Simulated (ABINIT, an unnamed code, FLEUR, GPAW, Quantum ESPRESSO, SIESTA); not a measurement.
## Code comparison for TlCl (Pm-3m, 2 atoms in the cell)

Self-consistent single point.

```
TlCl
1.0
    3.84000     0.00000     0.00000
    0.00000     3.84000     0.00000
    0.00000     0.00000     3.84000
Tl Cl
1 1
Direct
  0.00000   0.00000   0.00000
  0.50000   0.50000   0.50000
```

Shared settings, as the unnamed code writes them: kpoints.mp_grid.grid = 3 3 3; scf.occupations.method = fermi_dirac; scf.occupations.width = 0.0015 Ry. Potentials and cutoffs stand in the table.

```json
[
 {"code": "Quantum ESPRESSO", "model": "PBE, PSlibrary PAW (PBE) pseudopotentials", "pressure (GPa)": "0.79", "gap on the mesh (eV)": "3.971", "cutoff": "50 Ry"},
 {"code": "unnamed code", "model": "PBE, default PAW files", "pressure (GPa)": "1.02", "gap on the mesh (eV)": "3.967", "cutoff": "30.9 Ry"},
 {"code": "FLEUR", "model": "PBE, all-electron FLAPW (FLEUR), scalar-relativistic valence", "pressure (GPa)": "–", "gap on the mesh (eV)": "4.024", "cutoff": "Kmax 3.8 1/bohr"},
 {"code": "GPAW", "model": "PBE, GPAW PAW datasets PBE (gpaw-data 1.0.1)", "pressure (GPa)": "0.79", "gap on the mesh (eV)": "3.934", "cutoff": "550 eV"},
 {"code": "ABINIT", "model": "PBE, norm-conserving pseudopotentials (PseudoDojo nc-sr-05 PBE standard)", "pressure (GPa)": "0.96", "gap on the mesh (eV)": "3.969", "cutoff": "30 Ha"},
 {"code": "SIESTA", "model": "GGA PBE, numerical atomic orbitals DZP, PseudoDojo PBE standard norm-conserving potentials (rewritten from UPF to PSML)", "pressure (GPa)": "0.60", "gap on the mesh (eV)": "3.984", "cutoff": "grid 300 Ry"}
]
```

A dash marks a value that a program does not give, or that is left out as unsure.

Gaps are read on the mesh. Another mesh or the band path gives a smaller gap, so these values are not converged in the mesh.

On the unnamed code's run: spin-orbit coupling is off.

The spread over the programs that give each value: pressure within 0.42 GPa; gap on the mesh within 0.090 eV.

SIESTA uses small atom-centred bases, whose incompleteness enters pressures, forces and empty levels differently from a plane-wave cutoff. FLEUR treats all electrons, but the usual bases taken here (sphere radii, linearisation, local orbitals, empty states) were not tested for convergence, so the values are no reference for the others. The unnamed code's pressure is given at a fixed set of plane waves, as the other plane-wave codes print theirs.

On the base mesh (7 7 7) the same programs gave: the unnamed code pressure 1.13 GPa, gap on the mesh 2.543 eV; Quantum ESPRESSO pressure 0.90 GPa, gap on the mesh 2.550 eV; ABINIT pressure 1.07 GPa, gap on the mesh 2.549 eV; GPAW pressure 0.93 GPa, gap on the mesh 2.500 eV; FLEUR gap on the mesh 2.610 eV; SIESTA pressure 0.69 GPa, gap on the mesh 2.556 eV.

The values differ from the base mesh's, so the mesh still matters here: the table compares the programs at equal settings.

The starting cell has typed, rounded lattice constants, without a prior relaxation at this level.

Left out of this page: CP2K (on another mesh); Elk (not drawn, or without a comparable value).

Keys are those of the unnamed code.
